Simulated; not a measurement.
Step 1 of the relaxation of S interstitial in fcc Pt, charge 0: positions (Å) and forces (eV/Å). Computed with PBE, PAW (plane waves to 420 eV). 6×6×6 shifted k-points, no spin polarisation. The relaxation began from host sites. No random moves were made, so the site's symmetry is held. Other starts of this defect can end lower.

```
33
Lattice="7.9400 0.0000 0.0000 0.0000 7.9400 0.0000 0.0000 0.0000 7.9400" Properties=species:S:1:pos:R:3:forces:R:3 pbc="T T T"
Pt     0.0000     0.0000     0.0000    0.0000    0.0000   -7.6522
Pt     0.0000     1.9850     1.9850    0.0000    7.6522    0.0000
Pt     1.9850     0.0000     1.9850    7.6522    0.0000    0.0000
Pt     1.9850     1.9850     0.0000    0.3833    0.3833   -0.3833
Pt     0.0000     0.0000     3.9700    0.0000    0.0000    7.6522
Pt     0.0000     1.9850     5.9550    0.0000    0.1314    0.0000
Pt     1.9850     0.0000     5.9550    0.1314    0.0000    0.0000
Pt     1.9850     1.9850     3.9700    0.3833    0.3833    0.3833
Pt     0.0000     3.9700     0.0000    0.0000    0.0000   -0.1314
Pt     0.0000     5.9550     1.9850    0.0000   -7.6522    0.0000
Pt     1.9850     3.9700     1.9850    0.1314    0.0000    0.0000
Pt     1.9850     5.9550     0.0000    0.3833   -0.3833   -0.3833
Pt     0.0000     3.9700     3.9700    0.0000    0.0000    0.1314
Pt     0.0000     5.9550     5.9550    0.0000   -0.1314    0.0000
Pt     1.9850     3.9700     5.9550   -0.0794    0.0000    0.0000
Pt     1.9850     5.9550     3.9700    0.3833   -0.3833    0.3833
Pt     3.9700     0.0000     0.0000    0.0000    0.0000   -0.1314
Pt     3.9700     1.9850     1.9850    0.0000    0.1314    0.0000
Pt     5.9550     0.0000     1.9850   -7.6522    0.0000    0.0000
Pt     5.9550     1.9850     0.0000   -0.3833    0.3833   -0.3833
Pt     3.9700     0.0000     3.9700    0.0000    0.0000    0.1314
Pt     3.9700     1.9850     5.9550    0.0000   -0.0794    0.0000
Pt     5.9550     0.0000     5.9550   -0.1314    0.0000    0.0000
Pt     5.9550     1.9850     3.9700   -0.3833    0.3833    0.3833
Pt     3.9700     3.9700     0.0000    0.0000    0.0000    0.0794
Pt     3.9700     5.9550     1.9850    0.0000   -0.1314    0.0000
Pt     5.9550     3.9700     1.9850   -0.1314    0.0000    0.0000
Pt     5.9550     5.9550     0.0000   -0.3833   -0.3833   -0.3833
Pt     3.9700     3.9700     3.9700    0.0000    0.0000   -0.0794
Pt     3.9700     5.9550     5.9550    0.0000    0.0794    0.0000
Pt     5.9550     3.9700     5.9550    0.0794    0.0000    0.0000
Pt     5.9550     5.9550     3.9700   -0.3833   -0.3833    0.3833
S      0.0000     0.0000     1.9850    0.0000    0.0000    0.0000
```

The cell's energy here lies 4.21 eV above the relaxed end, reached after 6 steps.
